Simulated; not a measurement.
**A computed series for MgTe: pressure series**

Consider MgTe in the zinc blende structure (space group F-43m, No. 216; a = 6.5094 Å).

Cell and atoms are relaxed at each pressure.

The values are results of Kohn–Sham DFT with the PBE functional, run with PAW and 420 eV plane waves, no spin-orbit coupling, not measurements.

Candidates:
(a) pressure 4.5 GPa
(b) pressure 9 GPa
(c) pressure −1 GPa
(d) pressure −2 GPa

Base values:

```
Property   Result
--------  -------
Band gap  2.33 eV
```

**Question.** Order them by band gap, highest first.

**Answer.** (a) pressure 4.5 GPa (2.72 eV), (b) pressure 9 GPa (2.58 eV), (c) pressure −1 GPa (2.19 eV), (d) pressure −2 GPa (2.04 eV)

Spin-orbit coupling, missing from the scalar runs, can matter with Te. Load acts through the strain it causes; cell and atoms are relaxed under it. Whether these cells are dynamically stable was not tested. Tetrahedral semiconductors of this kind turn to denser phases somewhere between about 1 and 50 GPa; those were not computed, so compressed cells here can lie past the real transition.
